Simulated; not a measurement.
Rutile FeF2, treated with r²SCAN (PAW).

Settings: plane-wave cutoff 560 eV, 12×12×16 k mesh (along the axes of the cell as run), Fermi–Dirac smearing 0.05 eV, spin-polarised with parallel moments, scalar-relativistic PAW data made under PBE.

Shape and atoms are relaxed at each volume.

Pressure at four volumes; x = ln(V/12.071 Å³). One pressure is withheld.

```tsv
V (Å³/atom)	x	P (GPa)
11.588	-0.0408	?
11.830	-0.0202	2.32
12.071	0.0000	-0.01
12.554	0.0392	-3.99
```

Task: Pass a parabola P(x) through the three rows shown, estimate the bulk modulus and its pressure derivative near zero pressure, and predict the withheld pressure.

Result: Slopes between the rows: (-0.01 − (2.32))/(0.0000 − (-0.0202)) = -115.35 and (-3.99 − (-0.01))/(0.0392 − (0.0000)) = -101.53 GPa. Their difference over the span 0.0594 is c = 13.82/0.0594 = 232.7 GPa, so P(x) = 2.32 + (-115.35)(x − (-0.0202)) + 232.7 (x − (-0.0202))(x − (0.0000)). At the middle row B = −dP/dx = −[-115.35 + 232.7 × 0.0202] = 110.6 GPa, and B′ = dB/dP = 2c/B = 4.2. At x = -0.0408 the parabola gives 4.89 GPa; the run gives 4.91 GPa. The Birch–Murnaghan fit to the energies at all volumes has B0 = 110 GPa and B′ = 4.3.

Note: the magnetic order was assumed, not searched for or taken from measurement; the relaxation could not lower the start's symmetry, so the cell can be a saddle point above a distorted one; without U or exact exchange, gaps and moments of open d shells tend to come out too small.

The program is a code for electronic structure.
